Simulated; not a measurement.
Start of a relaxation of tetragonal HfO2 (1 0 0) on zinc-blende InAs (1 1 0) (film strained to the substrate, started from cuts of the bulks and a machine-learned relaxation; slabs As12In12 and Hf24O48, both on their bulk formulas), prepared with a machine-learned potential:

```xyz
96
Lattice="8.7479 0.0000 0.0704 0.0000 6.1857 -0.0499 4.2441 -1.7812 29.5943" Properties=species:S:1:pos:R:3 pbc="T T T"
As     1.6184     4.7413     1.3415
As     5.9102     5.2863     1.3260
As     8.0874     1.7784     3.6106
As     3.6064     1.7412     3.6154
As     5.6309     4.7457     5.7085
As     1.2684     4.7870     5.6974
As     3.4184     1.6398     7.9377
As     7.8011     1.6888     7.9768
As     9.9922     4.8781    10.1760
As     5.7295     4.8175    10.0436
As     7.9387     1.7336    12.3847
As     3.5705     2.2011    12.3264
In     5.8614     0.2821     3.7186
In     1.4798     0.0991     3.5073
In     7.9591     3.7060     1.7644
In     3.9718     3.5779     1.7367
In     1.2060     0.1241     7.9276
In     5.6285     0.1204     7.9045
In     3.4171     3.2150     5.8074
In     7.8314     3.2385     5.8075
In     5.5859     0.5754    11.8939
In    10.2940     0.5551    12.1122
In     7.9012     3.1924    10.2112
In     3.4566     3.3590     9.9834
Hf     8.9321     2.1770    15.5746
Hf     6.0261     0.0898    15.6327
Hf     3.1243     4.2194    15.5281
Hf     8.9758     5.2394    16.8790
Hf     6.0399     3.1702    16.9122
Hf     3.1176     1.1119    16.8767
O      9.7737     4.1300    15.2502
O      6.8034     2.0382    15.3101
O      3.9261    -0.0028    15.2507
O      2.3842     2.1460    15.2936
O      8.2153     0.0822    15.3504
O      5.3241     4.2131    15.3173
O      8.1711     3.2810    17.1134
O      5.2367     1.1784    17.1804
O      2.3516    -0.8582    17.1213
O      9.6324     1.1911    17.2013
O      6.7360    -0.8873    17.2437
O      3.7982     3.2340    17.1573
Hf     9.1945     1.8347    19.1825
Hf     6.2573    -0.1951    19.1778
Hf     3.3511     3.8949    19.1310
Hf     9.1908    -1.2700    20.7752
Hf     6.2966     2.8550    20.7419
Hf     3.3615     0.7804    20.7333
O     10.0712     3.6796    19.1079
O      7.1594     1.6296    19.1086
O      4.2363    -0.4559    19.1537
O      2.7569     1.6030    18.9264
O      8.6305    -0.4216    18.9810
O      5.6582     3.6672    18.9458
O      8.3415     3.0426    20.8334
O      5.4209     0.9876    20.8572
O     11.2408    -1.0973    20.9231
O      9.8021     0.9649    20.9077
O      6.8904    -1.0912    20.8686
O      3.9410     3.0022    20.8466
Hf     9.2393     1.7553    22.8079
Hf     6.3301    -0.2935    22.7865
Hf     3.3858     3.8118    22.7249
Hf     9.2303    -1.3494    24.4045
Hf     6.3355     2.7858    24.3438
Hf    12.1860     0.6645    24.4042
O     10.0853     3.6296    22.6884
O      7.1967     1.5877    22.6584
O      4.2639    -0.5118    22.6588
O     11.5315     1.5672    22.7191
O      8.6073    -0.4937    22.6787
O      5.7403     3.6615    22.6216
O      8.3638     2.9875    24.4353
O      5.4472     0.9528    24.3405
O     11.2625    -1.1545    24.4781
O      9.7714     0.8831    24.5990
O      6.9073    -1.1323    24.5971
O      4.0160     2.9964    24.5181
Hf     9.4393     1.4056    26.6443
Hf     6.5665    -0.6572    26.6649
Hf    12.3685     3.4925    26.6096
Hf     9.4868    -1.7058    28.0294
Hf     6.5295     2.4224    27.9577
Hf    12.3863     0.3631    27.9281
O     10.2422     3.3712    26.4455
O      7.3142     1.3234    26.4009
O      4.4359    -0.7056    26.3052
O     11.6735     1.3574    26.3229
O      8.7846    -0.7284    26.3893
O      5.8624     3.4216    26.3279
O      8.6305     2.4982    28.2880
O      5.7251     0.4523    28.2605
O     11.6307    -1.5623    28.2822
O     10.1991     0.3844    28.2324
O      7.3030    -1.6822    28.2509
O      4.3072     2.4234    28.1349
```

All values below come from PBE (plane waves to 420 eV, PAW). Spin–orbit coupling is left out; the runs are not spin-polarised. Its k-point mesh 3×4×1, Fermi–Dirac width 0.05 eV.

Held fixed: cell quantities a, b, gamma; free forces relaxed under 0.04 eV/Å.

Question: What does it relax into, and how much energy is released?

Answer: The energy falls by 1.988 eV, and the end has space group P1.

```xyz
96
Lattice="8.7477 -0.0008 -0.0912 0.0000 6.1859 -0.0123 3.6995 -1.6034 29.3232" Properties=species:S:1:pos:R:3 pbc="T T T"
As     1.9779     5.2539     1.2163
As     6.0622     5.2483     1.3084
As     8.4898     2.0854     3.2627
As     4.0768     1.8629     3.7437
As     6.3473     5.0649     5.6478
As     1.9106     5.0894     5.7937
As     4.1457     1.9681     7.9449
As     8.5588     2.0040     7.8455
As    10.7722     5.1691    10.2434
As     6.3633     4.9763     9.8976
As     8.4574     2.1578    12.2767
As     4.3320     2.1837    12.4450
In     6.3693     0.4975     3.5161
In     1.8295     0.4058     3.5703
In     8.4106     4.0225     1.1858
In     4.0266     3.8037     2.0367
In     1.9606     0.4062     8.0371
In     6.3702     0.4592     7.8073
In     4.1131     3.5715     5.8180
In     8.5249     3.4769     5.5920
In     6.3841     0.7339    11.6230
In    10.7969     0.9035    12.3107
In     8.6413     3.5806    10.0411
In     4.1286     3.5110    10.1266
Hf     7.9168     2.7393    15.1058
Hf     5.0479     0.6141    15.1016
Hf     2.0512     4.6959    15.2787
Hf     7.9205     5.7496    16.4180
Hf     5.0495     3.6948    16.4876
Hf     2.0737     1.5763    16.4890
O      8.7104     4.6663    14.8217
O      5.8634     2.6438    14.9233
O      2.5486     0.3965    14.5666
O      1.4138     2.7012    14.9721
O      7.0878     0.5291    14.8168
O      4.2500     4.8212    14.9932
O      7.1642     3.8387    16.7050
O      4.1236     1.6970    16.4975
O      1.3233    -0.3528    16.8003
O      8.5831     1.6760    16.7328
O      5.7220    -0.3133    16.8334
O      2.8253     3.7343    16.9043
Hf     8.3365     2.1095    18.8713
Hf     5.4545     0.0437    18.9373
Hf     2.5209     4.2009    18.9426
Hf     8.4244    -1.0518    20.3023
Hf     5.4997     3.0709    20.3177
Hf     2.5831     1.0317    20.3255
O      9.2222     3.9728    18.7339
O      6.2720     1.9288    18.6955
O      3.4014    -0.1211    18.7602
O      1.8600     1.9339    18.6117
O      7.7412    -0.0966    18.6067
O      4.8382     4.0376    18.6260
O      7.5485     3.2445    20.4734
O      4.6526     1.1980    20.5174
O     10.4832    -0.8392    20.4591
O      9.0353     1.1687    20.5527
O      6.1439    -0.9029    20.6127
O      3.2123     3.2257    20.5921
Hf     8.7366     1.6440    22.6377
Hf     5.8292    -0.4451    22.6929
Hf     2.9196     3.6843    22.7068
Hf     8.8236    -1.5313    24.0480
Hf     5.8770     2.5755    24.1066
Hf    11.7271     0.5371    23.9828
O      9.6000     3.5115    22.4236
O      6.6740     1.4406    22.5126
O      3.7808    -0.6180    22.5007
O     11.0466     1.4969    22.3169
O      8.1072    -0.5759    22.3957
O      5.1917     3.5212    22.4166
O      7.9451     2.7955    24.2264
O      5.0376     0.6961    24.2877
O     10.8659    -1.3378    24.1802
O      9.4723     0.7227    24.3217
O      6.4857    -1.4135    24.4007
O      3.5885     2.7414    24.4110
Hf     9.2393     1.0320    26.4753
Hf     6.3014    -0.9365    26.4768
Hf    12.1148     3.0394    26.5396
Hf     9.2689    -2.0535    27.8154
Hf     6.4533     2.0670    27.8439
Hf    12.1544    -0.0868    27.7008
O     10.0377     2.9771    26.3096
O      7.1641     0.9586    26.2628
O      4.2233    -1.2072    26.3108
O     11.5009     0.9386    26.0759
O      8.5875    -1.0681    26.0991
O      5.5060     2.8791    26.2683
O      8.4533     2.0925    28.1553
O      5.5268     0.2038    28.0748
O     11.4449    -1.9816    28.1182
O      9.9903    -0.0367    28.0129
O      7.1238    -2.0285    27.9425
O      3.7101     1.9024    28.4087
```
